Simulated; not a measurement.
The parent structure is PbSe in the rock salt structure (space group Fm-3m, No. 225; a = 6.2177 Å). Axes: x, y, z lie along the cube axes.

Computed with PBE, no SOC, earlier PAW set.

For the base:

| Quantity | Result |
|---|---|
| Band gap | 0.44 eV |
| Shortest interatomic distance | 3.109 Å |

Now apply this change: a free-standing slab of 7 layers (14 atoms, 2 a layer) is cut normal to the z axis, with 15 Å of vacuum and the in-plane cell held at bulk.

### Question
Predict the new band gap, gap character and shortest interatomic distance.

### Answer
The band gap grows by 0.275 eV to 0.72 eV; the gap character comes out as direct at X; the shortest interatomic distance decreases by 0.201 Å to 2.908 Å.

Spin-orbit coupling, missing from the scalar runs, can matter with Pb. Whether these cells are dynamically stable was not tested. Labels are those of the standard path for the cell's own space group.
